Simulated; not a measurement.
Base system: ZnS in the zinc blende structure (space group F-43m, No. 216; a = 5.357 Å). Axes: x, y, z lie along the cube axes.

Calculations: PBEsol (PAW; 420 eV plane waves; no spin-orbit coupling), earlier PAW set.

Strains are applied to the cell and any free atomic positions relax; under biaxial strain the out-of-plane vector relaxes too.

One change was made to it. Results:

```csv
quantity,base,after
energy relative to the base (free energy F),0 meV/atom,+6.4 meV/atom
"valley order (the lowest conduction-band minima on the path, energy above the VBM, named in the base's zone)",Γ 2.08 eV; X along ⟨100⟩ 3.17 eV; L along ⟨111⟩ 3.23 eV,Γ 1.88 eV; X along [001] 2.93 eV; L along [1-1-1] 3.04 eV; X along [100] 3.20 eV
"pressure (mean of the normal stresses, compression positive)",-0.01 GPa,-1.42 GPa
```

**Question.** What was done to the base?
(A) biaxial strain +3.05 %, plane normal [001], relaxed out of plane
(B) biaxial strain +2.45 %, plane normal [001], relaxed out of plane
(C) biaxial strain −2.89 %, plane normal [110], relaxed out of plane
(D) uniaxial strain ε_zz = +0.85 %

**Answer.** B, biaxial strain +2.45 %, plane normal [001], relaxed out of plane. For comparison, the valley order in the other runs: biaxial strain −2.89 %, plane normal [110], relaxed out of plane gives Γ 2.06 eV; X along [001] 2.65 eV; L along [1-11] 2.92 eV; X along [100] 3.01 eV; uniaxial strain ε_zz = +0.85 % gives Γ 2.03 eV; X along [010] 3.17 eV; L along [111] 3.20 eV; X along [001] 3.21 eV; biaxial strain +3.05 %, plane normal [001], relaxed out of plane gives Γ 1.84 eV; X along [001] 2.88 eV; L along [1-1-1] 2.99 eV; X along [100] 3.21 eV.

The levels and masses belong to the bands next to the band gap. No phonon test of stability was made.
